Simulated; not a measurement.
**SiSe2 (model structure, started from the 2H-MoS2 type, P6₃/mmc, No. 194, 6 atoms in the cell): properties by level of theory**

```
level (code)         equilibrium lattice constant a (Å)  lattice parameter c (Å)  enthalpy of formation (eV/atom)
-------------------  ----------------------------------  -----------------------  -------------------------------
PBE                                        ___                   13.053                              ___
PBEsol                                   3.467                      ___                           -0.004
PBE-D3(BJ)                               3.461                   11.454                            0.011
```

Q: Some entries are withheld; supply them.

A: 
- PBE, equilibrium lattice constant a (Å): 3.444
- PBE, enthalpy of formation (eV/atom): 0.064
- PBEsol, lattice parameter c (Å): 11.374

The program's density-functional and Hartree–Fock values are scalar-relativistic unless marked +SOC, with PAW data made under PBE.

Static lattice: no zero-point or thermal effects.

A model structure was made by putting elements into a prototype or built by hand; it is no filed structure, need not be a known phase, and can be a saddle point held by its symmetry.
